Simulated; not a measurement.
A 49-atom cell of Cu interstitial in CuAl2 (I4/mcm), charge 0, off equilibrium (a step of a relaxation). The numbers are results of PBE, PAW (plane waves to 420 eV), not measurements. 4×4×4 shifted k-points, no spin polarisation. The relaxation began from host sites. No random moves were made, so the site's symmetry is held. Other starts of this defect can end lower.

```
49
Lattice="6.057 6.057 0.000 -6.057 6.057 0.000 0.000 0.000 9.753" Properties=species:S:1:pos:R:3 pbc="T T T"
Al    -0.966     2.076     2.482
Al    -4.434     4.838    -0.013
Al     1.271     1.757     0.004
Al    -0.540     3.568    -0.029
Al    -2.055     5.084     2.590
Al    -3.973     7.002     2.478
Al     0.953     3.994     2.482
Al    -1.810     7.463    -0.013
Al     2.061     5.123     0.010
Al    -0.946     8.153     2.535
Al     3.953     5.133     2.477
Al     2.043     7.043     2.454
Al     0.964     8.122     0.021
Al    -1.039    10.125     0.001
Al     3.962     7.024     0.010
Al     0.933    10.032     2.535
Cu    -0.066     0.007     1.262
Cu    -0.011     0.019     3.673
Cu    -3.015     3.040     1.241
Cu    -3.032     3.025     3.684
Cu     3.021     3.095     1.262
Cu     3.010     3.040     3.673
Cu    -0.011     6.044     1.241
Cu     0.004     6.061     3.684
Al    -0.970     2.071     7.282
Al    -3.994     5.103     4.884
Al     0.934     2.095     4.870
Al    -0.964     3.993     4.923
Al    -2.095     5.124     7.285
Al    -4.002     7.030     7.253
Al     0.958     3.999     7.282
Al    -2.075     7.022     4.884
Al     2.056     5.120     4.887
Al    -0.947     8.157     7.229
Al     3.952     5.134     7.275
Al     2.038     7.048     7.342
Al     0.973     8.113     4.898
Al    -0.967    10.053     4.870
Al     3.965     7.030     4.887
Al     0.928    10.033     7.229
Cu    -0.016     0.015     6.077
Cu    -0.070     0.009     8.494
Cu    -3.033     3.038     6.119
Cu    -3.005     3.054     8.558
Cu     3.014     3.045     6.077
Cu     3.019     3.098     8.494
Cu    -0.010     6.061     6.119
Cu    -0.025     6.033     8.558
Cu    -2.159     5.188     0.127
```

Problem. Which atoms (counted from 1) feel the largest forces, and how much energy is released by the end of this relaxation?

Solution. 
| atom | Fx | Fy | Fz | size (eV/Å) |
|---|---|---|---|---|
| Cu49 | 0.02 | -0.02 | -0.18 | 0.18 |
| Al3 | 0.03 | -0.03 | -0.01 | 0.05 |
| Al5 | 0.00 | 0.00 | 0.04 | 0.04 |
| Al8 | 0.03 | 0.01 | 0.03 | 0.04 |
| Al2 | -0.01 | -0.03 | 0.03 | 0.04 |
| Al4 | 0.01 | -0.01 | 0.02 | 0.03 |
| Al13 | -0.02 | 0.02 | -0.01 | 0.03 |
| Al6 | -0.01 | 0.01 | 0.01 | 0.02 |
| Al14 | 0.01 | -0.01 | 0.00 | 0.02 |
| Cu23 | -0.01 | 0.01 | 0.01 | 0.02 |
| Cu19 | -0.01 | 0.01 | 0.01 | 0.02 |
| Cu46 | -0.02 | 0.00 | -0.01 | 0.02 |
| Cu42 | 0.00 | 0.02 | -0.01 | 0.02 |
| Cu17 | 0.01 | 0.01 | -0.01 | 0.02 |
| Cu21 | -0.01 | -0.01 | -0.01 | 0.02 |
| Cu41 | -0.01 | 0.02 | 0.00 | 0.02 |
| Cu45 | -0.02 | 0.01 | 0.00 | 0.02 |
| Al30 | -0.01 | 0.01 | 0.02 | 0.02 |
| Cu43 | 0.00 | -0.01 | -0.02 | 0.02 |
| Cu47 | 0.01 | 0.00 | -0.02 | 0.02 |
| Al28 | 0.01 | -0.01 | -0.01 | 0.02 |
| Al7 | 0.01 | 0.00 | 0.01 | 0.02 |
| Al1 | 0.00 | -0.01 | 0.01 | 0.02 |
| Al36 | 0.01 | -0.01 | -0.01 | 0.02 |
| Cu44 | -0.01 | 0.01 | 0.00 | 0.01 |
| Cu48 | -0.01 | 0.01 | 0.00 | 0.01 |
| Al35 | -0.01 | 0.01 | 0.01 | 0.01 |
| Al12 | 0.01 | -0.01 | 0.01 | 0.01 |
| Cu18 | 0.00 | 0.01 | 0.01 | 0.01 |
| Cu22 | -0.01 | 0.00 | 0.01 | 0.01 |
| Al29 | 0.01 | -0.01 | 0.00 | 0.01 |
| Cu24 | 0.00 | 0.00 | 0.01 | 0.01 |
| Cu20 | 0.00 | 0.00 | 0.01 | 0.01 |
| Al9 | 0.01 | 0.00 | 0.00 | 0.01 |
| Al15 | 0.00 | -0.01 | 0.00 | 0.01 |
| Al39 | 0.00 | 0.01 | 0.00 | 0.01 |
| Al33 | -0.01 | 0.00 | 0.00 | 0.01 |
| Al38 | 0.00 | 0.00 | 0.01 | 0.01 |
| Al26 | 0.00 | 0.00 | 0.01 | 0.01 |
| Al32 | 0.00 | 0.00 | 0.01 | 0.01 |
| Al11 | 0.00 | 0.00 | 0.00 | 0.01 |
| Al40 | 0.00 | 0.01 | 0.00 | 0.01 |
| Al34 | -0.01 | 0.00 | 0.00 | 0.01 |
| Al25 | 0.00 | 0.00 | -0.01 | 0.01 |
| Al31 | 0.00 | 0.00 | -0.01 | 0.01 |
| Al37 | 0.01 | -0.01 | 0.00 | 0.01 |
| Al27 | 0.00 | 0.00 | 0.00 | 0.01 |
| Al16 | 0.00 | 0.00 | 0.00 | 0.01 |
| Al10 | 0.00 | 0.00 | 0.00 | 0.01 |
Relaxation lowers the energy by 0.014 eV.
